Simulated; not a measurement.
Base system: Mg$_{2}$Si (space group Fm-3m, No. 225; a = 6.3644 Å). Axes: x, y, z lie along the cube axes.

All numbers come from PBE (PAW; 420 eV plane waves; no SOC), earlier PAW set.

For the base:

| Quantity | Value |
|---|---|
| Valence-band top at Γ | 0.00, 0.00, 0.00 eV |
| Band gap | 0.22 eV |

The change: a pure shear with ε_xy = ε_yx = 0.0032, atoms relaxed at fixed cell.

### Question
What happens to the valence-band top at Γ?

### Answer
The valence-band top at Γ (three highest levels, from the VBM) goes from 0.00, 0.00, 0.00 eV to 0.00, -0.02, -0.03 eV.

### Question
Estimate the effect on the band gap.

### Answer
The band gap decreases by 0.03 eV (0.22 eV → 0.19 eV).

The cells carry an imposed strain or load. Whether these cells are dynamically stable was not tested. The zero or small gap of Mg2Si can change with the level of theory.
